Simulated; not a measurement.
The work function (top / bottom face where they differ) in a series of structures.

Cell A: a slab of W (bcc, Im-3m) cut along (110), 22 atoms, oblique cell of 6.37 × 5.51 Å (28.7 Å²), symmetry P1 within 0.02 Å, 11.1 Å thick under 16 Å of vacuum, in-plane vectors held at the crystal's; planes from bottom to top: W4 × 5 | O | H; added, foreign or displaced atoms, above the top plane: OH bound through O to 2 W at 2.15 Å; spin state with PBE: run without spin, k-point mesh 9×10×1.
```yaml
crystal:
  lattice:
    - [6.36741, 0.00000, 0.00000]
    - [3.18370, 4.50244, 0.00000]
    - [0.00000, 0.00000, 27.31674]
  atoms:
    - { symbol: W, position: [0.99685, 0.98312, 0.29542] }
    - { symbol: W, position: [0.49672, 0.98329, 0.29548] }
    - { symbol: W, position: [0.99692, 0.48349, 0.29553] }
    - { symbol: W, position: [0.49700, 0.48337, 0.29541] }
    - { symbol: W, position: [0.74685, 0.48312, 0.37495] }
    - { symbol: W, position: [0.24657, 0.48338, 0.37493] }
    - { symbol: W, position: [0.74684, 0.98368, 0.37498] }
    - { symbol: W, position: [0.24723, 0.98299, 0.37496] }
    - { symbol: W, position: [0.99624, 0.98380, 0.45767] }
    - { symbol: W, position: [0.49655, 0.98316, 0.45751] }
    - { symbol: W, position: [0.99733, 0.48345, 0.45743] }
    - { symbol: W, position: [0.49745, 0.48272, 0.45771] }
    - { symbol: W, position: [0.74471, 0.48830, 0.54008] }
    - { symbol: W, position: [0.24750, 0.48004, 0.54025] }
    - { symbol: W, position: [0.74923, 0.97834, 0.54036] }
    - { symbol: W, position: [0.24539, 0.98769, 0.54024] }
    - { symbol: W, position: [0.99371, 0.97861, 0.61810] }
    - { symbol: W, position: [0.49558, 0.97803, 0.62290] }
    - { symbol: W, position: [0.99341, 0.49058, 0.62280] }
    - { symbol: W, position: [0.50026, 0.48957, 0.61724] }
    - { symbol: O, position: [0.24426, 0.23097, 0.68277] }
    - { symbol: H, position: [0.28544, 0.34829, 0.70173] }
```

Cell B: a slab of W (bcc, Im-3m) cut along (110), 7 atoms, oblique cell of 3.18 × 2.76 Å (7.2 Å²), symmetry P1 within 0.02 Å, 11.0 Å thick under 16 Å of vacuum, in-plane vectors held at the crystal's; planes from bottom to top: W × 5 | O | H; added, foreign or displaced atoms, above the top plane: OH bound through O to 2 W at 2.17 Å; spin state with PBE: run without spin, k-point mesh 18×20×1.
```
CELL_PARAMETERS angstrom
      3.18370     0.00000     0.00000
      1.59185     2.25122     0.00000
      0.00000     0.00000    27.31674
ATOMIC_POSITIONS crystal
  W  0.98205 0.89018 0.29577
  W  0.48195 0.89015 0.37535
  W  0.98198 0.89058 0.45809
  W  0.48064 0.89202 0.54037
  W  0.97915 0.89691 0.62134
  O  0.47583 0.38908 0.68250
  H  0.54245 0.65108 0.69976
```

Computed with an electronic-structure code (plane waves, PAW), the program's default PAW set, cutoff 420 eV, 500 eV for r2SCAN. The structures are at rest with PBE, within the held lattices; other levels are single points on them. Neutral cells; Fermi-Dirac smearing of at most 0.10 eV in the solids, energies taken to zero width. The lattices are those relaxed with PBE, so at other levels the solids can be strained, which adds to the spread. Larger cells are relaxed from a start prepared with the learned potential CHGNet till forces fall under 0.03 eV/Å, which some starts already meet. The structures are the rest points that the relaxations reached, not proven lowest. Spin-orbit coupling is left out. No Hubbard U is applied. No correction for cell size. A dispersion term ran beside these levels; it doesn't touch the electrons. Vacuum level less Fermi level; the slabs are metallic.

Problem. Give the work function (top / bottom face where they differ) (eV) at the level PBE, cell by cell.

Solution. 
| system | PBE |
|---|---|
| A | 4.15 / 4.78 |
| B | 3.36 / 4.79 |

With PBE the top face's value of A exceeds that of B by 0.79 eV.

Problem. Does the picture change with the functional?

Solution. 
```
system       r2SCAN
------  -----------
A       4.19 / 4.85
B       3.44 / 4.86
```

With r2SCAN the top face's value of A exceeds that of B by 0.75 eV.

The program is an electronic-structure code.
